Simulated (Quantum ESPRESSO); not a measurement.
## Short convergence ladders for Ta₃W (I4mm, 4 atoms in the cell)

```xyz
4
Lattice="2.2987 -2.2987 3.2508 2.2987 2.2987 3.2508 -2.2987 -2.2987 3.2508" Properties=species:S:1:pos:R:3 pbc="T T T"
Ta     0.0000    -2.2987     1.6254
Ta     0.0000    -6.8961     4.8763
Ta     0.0354    -4.6327     3.2508
W      0.0000     0.0000     0.0000
```

Base method: LDA (PZ), GBRV 1.5 ultrasoft (LDA) pseudopotentials (plane waves; Quantum ESPRESSO).

Base settings: ecutwfc = 40 Ry; ecutrho = 320 Ry; occupations = smearing; smearing = gauss; degauss = 0.0073499 Ry; potentials = {Ta: ta_lda_v1.uspp.F.UPF, W: w_lda_v1.2.uspp.F.UPF}; K_POINTS = automatic 3 3 3 0 0 0; conv_thr = 1e-10 Ry.

The count of work is k-points × plane waves × bands × iterations; it is no time. 

**The wavefunction cutoff**

Moved along: ecutrho.

The second cell is the first with its lattice scaled by 0.98.

The mesh stays at the base's, so the ladder's end is converged at best in this setting alone.

Only quantities that move along the ladder and can be compared are tabulated.

```csv
ecutwfc,free energy less the last step's (meV/atom),energy of the compressed cell less the first (meV/atom),pressure (GPa),largest difference of a force vector from the last step's (eV/Å),count of work / last
18 Ry,2447.20,239.53,-122.21,0.100,0.11
28 Ry,162.10,9.39,-6.66,0.001,0.22
34 Ry,128.00,8.82,-8.42,0.001,0.28
60 Ry,5.70,9.44,-6.27,0.000,0.71
80 Ry,0.00,9.44,-6.33,0.000,1.0
```

Coarsest ecutwfc that holds the forces within 0.02 eV/Å of the last step, with all finer ones: 28 Ry, at 0.22 of the last step's count of work; the step before is off by 0.10 eV/Å.

Coarsest ecutwfc that holds the free energy within 5 meV/atom: not settled: the last two steps still differ by 5.7 meV/atom, over half the tolerance, so the ladder does not show it.

Coarsest ecutwfc that holds the energy of the compressed cell less the first within 2 meV/atom of the last step, with all finer ones: 28 Ry, at 0.22 of the last step's count of work; the step before is off by 230 meV/atom.

At the lowest cutoff the pressure lies 116 GPa under the last step's, the usual sign of Pulay stress in an incomplete plane-wave basis.

**The density cutoff**

The second cell is the first with its lattice scaled by 0.98.

The mesh stays at the base's, so the ladder's end is converged at best in this setting alone.

Only quantities that move along the ladder and can be compared are tabulated.

```tsv
ecutrho	free energy less the last step's (meV/atom)	energy of the compressed cell less the first (meV/atom)	pressure (GPa)
80 Ry	-3.96	9.31	-8.47
120 Ry	-0.13	10.12	-8.61
160 Ry	0.02	10.03	-8.63
240 Ry	0.00	9.98	-8.63
320 Ry	0.00	10.00	-8.63
400 Ry	0.00	9.98	-8.63
640 Ry	0.00	9.99	-8.63
```

Coarsest ecutrho that holds the energy of the compressed cell less the first within 0.2 meV/atom of the last step, with all finer ones: 120 Ry; the step before is off by 0.68 meV/atom.

Coarsest ecutrho that holds the free energy within 0.5 meV/atom of the last step, with all finer ones: 120 Ry; the step before is off by 4.0 meV/atom.

Coarsest ecutrho that holds the pressure within 0.05 GPa of the last step, with all finer ones: 120 Ry; the step before is off by 0.16 GPa.

The energy difference between the two cells stays within 1 meV/atom of the last step's from 80 Ry on, the total only from 120 Ry on: much of the error is common to both cells and cancels.

On the base run: the starting cell comes from a database of computed structures (which also holds hypothetical and non-ambient phases and stackings), without a prior relaxation at this level. Its lattice was rescaled by up to half a per cent. One atom was moved a little off its site on purpose. Spin polarisation is off. In the base run, with a pressure of about -9 GPa the cell is away from its equilibrium volume at this level. Without a gap this mesh is coarse (it stands for a supercell whose shortest vector is 14 Å).
